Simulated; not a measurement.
NbO3 (model structure, started from the ReO3 type, Pm-3m, No. 221, 4 atoms in the cell) was calculated with PBE (plane waves, PAW).

Run with plane-wave cutoff 520 eV, 14×14×14 k mesh, Fermi–Dirac smearing 0.05 eV, spin-polarised, started with a moment on Nb only, scalar-relativistic PAW data made under PBE.

Cell (relaxed at this level):

```xyz
4
Lattice="3.9548 0.0000 0.0000 0.0000 3.9548 0.0000 0.0000 0.0000 3.9548" Properties=species:S:1:pos:R:3 pbc="T T T"
Nb     0.0000     0.0000     0.0000
O      0.0000     1.9774     0.0000
O      1.9774     0.0000     0.0000
O      0.0000     0.0000     1.9774
```
Starting moments (μB, in the order of the record's atoms Nb O O O): 1.0 0.0 0.0 0.0.

Task: Predict the bulk modulus B0.

Result: 
bulk modulus B0: 173 GPa

Note: the magnetic order was assumed, not searched for or taken from measurement; the bulk modulus is −V dP/dV from two relaxed cells at ±2 % in volume; the moment left Nb and ended on the oxygens (about 0.33 μB each, 0.98 μB per cell in all), a state that need not be the lowest; the relaxation could raise the start's symmetry but not lower it, so the cell can be a saddle point; functionals without U or exact exchange can leave correlated insulators metallic, so the missing gap need not be real.

Static lattice: no zero-point or thermal effects.

A model structure was made by putting elements into a prototype or built by hand; it is no filed structure, need not be a known phase, and can be a saddle point held by its symmetry.
